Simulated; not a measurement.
ZnGeP2, response to strain

Start from ZnGeP₂ in the chalcopyrite structure (space group I-42d, No. 122).

```
ZnGeP2
1.0
   -2.74995     2.74995     5.42237
    2.74995    -2.74995     5.42237
    2.74995     2.74995    -5.42237
Zn Ge P
2 2 4
Direct
  0.00000   0.00000   0.00000
  0.75000   0.25000   0.50000
  0.50000   0.50000   0.00000
  0.25000   0.75000   0.50000
  0.87500   0.87162   0.49662
  0.12838   0.62500   0.00338
  0.37500   0.37838   0.50338
  0.62162   0.12500   0.99662
```

Strains are applied to the cell and any free atomic positions relax.

The values are results of PBE, no spin-orbit coupling, not measurements.

Notes on the quantities. energy relative to the base: free energy F; band gap: an upper bound: an edge found on the path is not a true extremum; the base alone.

```csv
case,volume per atom,energy relative to the base,band gap
base,20.50 Å³,0 meV/atom,1.14 eV
isotropic strain −3.00 %,18.71 Å³,+43 meV/atom,1.10 eV
isotropic strain −2.25 %,19.15 Å³,+24 meV/atom,1.13 eV
isotropic strain −1.50 %,19.59 Å³,+10 meV/atom,1.17 eV
```

Whether these cells are dynamically stable was not tested.
